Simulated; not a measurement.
## Response to strain in SnTe

Consider SnTe in the rock salt structure (space group Fm-3m, No. 225; a = 6.409 Å). Axes: x, y, z lie along the cube axes.

Strains are applied to the cell and any free atomic positions relax; under biaxial strain the out-of-plane vector relaxes too; under stress the whole cell relaxes.

Computed with plane-wave PAW DFT at the PBE level (unnamed code 420 eV), no spin-orbit coupling, earlier PAW set.

| variant | band gap | shortest interatomic distance |
|---|---|---|
| base | 0.05 eV | 3.205 Å |
| biaxial strain −4.18 %, plane normal [001], relaxed out of plane | zero | 3.071 Å |
| biaxial strain −0.90 %, plane normal [001], relaxed out of plane | zero | 3.176 Å |
| isotropic strain +5.32 % | 0.42 eV | 3.375 Å |
| uniaxial strain ε_zz = +2.01 % | 0.09 eV | 3.205 Å |
| uniaxial strain ε_zz = +2.79 % | 0.09 eV | 3.205 Å |
| uniaxial stress, 3 GPa compression along z | zero | 3.132 Å |
| uniaxial stress, 3 GPa tension along x | 0.08 eV | 3.201 Å |
| uniaxial stress, 5 GPa tension along x | zero | … |
| tensor shear ε_yz = +1.80 % | zero | 3.205 Å |

Problem. What belongs in the blank?

Solution. 
- uniaxial stress, 5 GPa tension along x, shortest interatomic distance: 3.196 Å

Spin-orbit coupling, missing from the scalar runs, can matter with Te. Symmetry keeps every atom at an inversion centre in all these runs, so the off-centre (ferroelectric) distortion to which SnTe is prone, above all when stretched, could not appear. The final runs are not spin-polarised. Gaps under 0.05 eV, about the width of the smearing, are given as zero. A zero or small gap of SnTe can be the functional's error rather than a property of the material.
